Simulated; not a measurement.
The reference is AgCl in the rock salt structure (space group Fm-3m, No. 225).

```yaml
crystal:
  lattice:
    - [0.00000, 2.72374, 2.72374]
    - [2.72374, 0.00000, 2.72374]
    - [2.72374, 2.72374, 0.00000]
  atoms:
    - { symbol: Ag, position: [0.00000, 0.00000, 0.00000] }
    - { symbol: Cl, position: [0.50000, 0.50000, 0.50000] }
```

Cartesian axes are those of the cell as printed.

Method: Kohn–Sham DFT with the PBEsol functional, run with PAW and 420 eV plane waves, scalar-relativistic without spin-orbit coupling.

Base values:

The band gap is 0.72 eV and the smallest direct gap comes out as 3.03 eV.

It is then changed as follows: the cell is stretched by 1.50 % along z with no lateral relaxation, atoms relaxed at fixed cell.

**Question.** What happens to the band gap, stress, energy relative to the base and smallest direct gap?

**Answer.** The band gap falls by 0.047 eV, from 0.72 eV to 0.68 eV; the stress (xx, yy, zz, yz, xz, xy; compression positive) comes out as (-0.66, -0.66, -1.04, 0.00, 0.00, 0.00) GPa; the energy grows by 1.0 meV/atom; the smallest direct gap decreases by 0.05 eV to 2.98 eV.

The cells carry an imposed strain or load. Gaps are read on the SCF mesh and a high-symmetry path. No phonon test of stability was made.
